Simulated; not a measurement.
Start of a relaxation of PtSe2 on PtSe2 (PtSe2 octahedral (1T)):

```xyz
42
Lattice="9.8071 0.0000 0.0000 -4.9035 8.4932 0.0000 0.0000 0.0000 26.4900" Properties=species:S:1:pos:R:3 pbc="T T T"
Se     2.1015     0.4044     9.0000
Se     1.4010     4.0444     9.0000
Se     0.7005     7.6843     9.0000
Se     4.9035     2.8311     9.0000
Se     4.2030     6.4710     9.0000
Se     8.4061     1.6178     9.0000
Se    -2.1015     5.2577     9.0000
Pt     0.0000     0.0000    10.3100
Pt    -0.7005     3.6399    10.3100
Pt    -1.4010     7.2799    10.3100
Pt     2.8020     2.4266    10.3100
Pt     2.1015     6.0666    10.3100
Pt     6.3046     1.2133    10.3100
Pt     5.6041     4.8533    10.3100
Se     0.7005     2.0222    11.6200
Se     0.0000     5.6621    11.6200
Se     4.2030     0.8089    11.6200
Se     3.5025     4.4488    11.6200
Se     2.8020     8.0888    11.6200
Se     7.0051     3.2355    11.6200
Se    -3.5025     6.8754    11.6200
Se     5.6040     6.4710    14.8700
Se     7.7056     0.4044    14.8700
Se    -1.4010     4.0444    14.8700
Se    -0.7005     7.6843    14.8700
Se     1.4010     1.6178    14.8700
Se     2.1015     5.2577    14.8700
Se     4.9035     2.8311    14.8700
Pt    -2.1015     6.0666    16.1800
Pt     0.0000     0.0000    16.1800
Pt     0.7005     3.6399    16.1800
Pt     1.4010     7.2799    16.1800
Pt     3.5025     1.2133    16.1800
Pt     4.2030     4.8533    16.1800
Pt     7.0051     2.4266    16.1800
Se     6.3046     4.4488    17.4900
Se     3.5025     6.8754    17.4900
Se    -0.7005     2.0222    17.4900
Se     0.0000     5.6621    17.4900
Se    -2.8020     8.0888    17.4900
Se     2.8020     3.2355    17.4900
Se     5.6040     0.8089    17.4900
```

All values below come from PBE+D3(BJ) (plane waves to 420 eV, PAW). Scalar-relativistic, without spin–orbit coupling. Its k-point mesh 4×4×1, Fermi–Dirac width 0.01 eV. A dipole correction is on.

Held fixed: the whole cell; free forces relaxed under 0.02 eV/Å.

### Question
What does it relax into, and how much energy is released?

### Answer
The energy falls by 0.093 eV, and the end has space group P321, which the start had and the run cannot lower; the largest move of an atom within the cell is 0.114 Å (Se25).

```xyz
42
Lattice="9.8071 0.0000 0.0000 -4.9035 8.4932 0.0000 0.0000 0.0000 26.4900" Properties=species:S:1:pos:R:3 pbc="T T T"
Se     2.1098     0.4168     9.0673
Se     1.3909     4.0267     9.0589
Se     0.7209     7.6844     9.0589
Se     4.9035     2.8311     9.1019
Se     4.2096     6.4576     9.0673
Se     8.3912     1.6188     9.0673
Se    -2.1118     5.2753     9.0589
Pt     0.0000     0.0000    10.3835
Pt    -0.7160     3.6467    10.3845
Pt    -1.3874     7.2899    10.3845
Pt     2.7976     2.4293    10.4132
Pt     2.1034     6.0498    10.3845
Pt     6.3045     1.2081    10.4132
Pt     5.6086     4.8558    10.4132
Se     0.6657     2.0371    11.6944
Se     0.0000     5.6621    11.7168
Se     4.2025     0.8112    11.7341
Se     3.5048     4.4481    11.7341
Se     2.8065     8.0511    11.6944
Se     7.0034     3.2339    11.7341
Se    -3.4722     6.8981    11.6944
Se     5.5692     6.4561    14.7956
Se     7.7100     0.4421    14.7956
Se    -1.3988     4.0451    14.7559
Se    -0.7010     7.6820    14.7559
Se     1.4314     1.5951    14.7956
Se     2.0998     5.2593    14.7559
Se     4.9035     2.8311    14.7732
Pt    -2.1060     6.0639    16.0768
Pt     0.0000     0.0000    16.1066
Pt     0.7050     3.6374    16.0768
Pt     1.4009     7.2851    16.0768
Pt     3.5161     1.2033    16.1055
Pt     4.1876     4.8465    16.1055
Pt     7.0069     2.4434    16.1055
Se     6.2944     4.4665    17.4311
Se     3.4877     6.8744    17.4227
Se    -0.6940     2.0356    17.4227
Se     0.0000     5.6621    17.3881
Se    -2.7937     8.0764    17.4227
Se     2.7918     3.2179    17.4311
Se     5.6244     0.8088    17.4311
```
